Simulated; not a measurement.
# tetragonal KNbO3 (0 0 1) on germanium (0 0 1) (film strained to the substrate, started from cuts of the bulks and a machine-learned relaxation; slabs Ge12 and K3Nb3O9, both on their formulas)

A periodic stack without vacuum, tetragonal KNbO3 (0 0 1) on germanium (0 0 1) (film strained to the substrate, started from cuts of the bulks and a machine-learned relaxation; slabs Ge12 and K3Nb3O9, both on their formulas): substrate slab Ge12, film K3Nb3O9, surface cells [[1, 0], [1, 1]] and [[0, 1], [-1, 0]], film strained by +2.0 and +2.0 %, outermost planes Ge/Ge and KO/NbO2 as cut, which need not be the usual terminations.

The start was prepared with a machine-learned potential, and the result is one local minimum, with the in-plane cell held and forces under 0.04 eV/Å; the film can end far from its bulk form.

Computed with PBE (plane waves to 420 eV, PAW). Spin–orbit coupling is left out; PBE gaps are too small against experiment. Its k-point mesh 6×6×1, Fermi–Dirac width 0.05 eV.

The interface area comes out as 16.6 Å² and the period is 29.74 Å. The heights between the nearest atoms of the two slabs at the two interfaces is 1.93 and 2.03 Å, the Ge–K contacts across the interfaces within 1.22 times the sum of covalent radii comes out as 5, mean 3.47 Å and the Ge–Nb contacts across the interfaces within 1.22 times the sum of covalent radii comes out as 2, mean 3.09 Å. The Ge–O contacts across the interfaces within 1.22 times the sum of covalent radii is 2, mean 2.10 Å. The two interfaces is unlike, so that offsets are their mean, the spin-polarised check at this geometry is falls back to no moment and the slope of the mean potential energy in the substrate comes out as +4.2 MV/cm × e.

```xyz
27
Lattice="4.0729 0.0000 0.0093 0.0000 4.0729 -0.0287 0.0691 -0.2189 29.7377" Properties=species:S:1:pos:R:3 pbc="T T T"
Ge     0.6718    -0.2524     2.1855
Ge     2.7156     0.5160     0.9779
Ge     2.6655     1.8988     5.0942
Ge     0.6325     1.8084     3.6473
Ge     0.6236    -0.1323     7.9844
Ge     2.6633    -0.1293     6.5488
Ge     2.6521     1.9102    10.8552
Ge     0.6188     1.9132     9.4103
Ge     0.6090    -0.0560    13.7513
Ge     2.6486    -0.1175    12.3094
Ge     2.6296     1.0212    16.4016
Ge     0.5949     2.0011    15.2149
K      0.5708     3.4455    18.3085
Nb     2.5418     1.4512    20.2824
O      2.6566     3.6323    20.3746
O      0.6392     1.5717    20.3980
O      2.6408     1.5897    18.3873
K      0.5535     3.5702    22.3443
Nb     2.5414     1.5213    24.3421
O      2.6454     3.6775    24.4731
O      0.6425     1.6232    24.4843
O      2.6480     1.5920    22.4681
K      0.5421     3.6881    26.4060
Nb     2.4937     1.7788    28.4286
O      2.7085     3.6854    28.6614
O      0.6627     1.6973    28.5660
O      2.6744     1.6079    26.5685
```
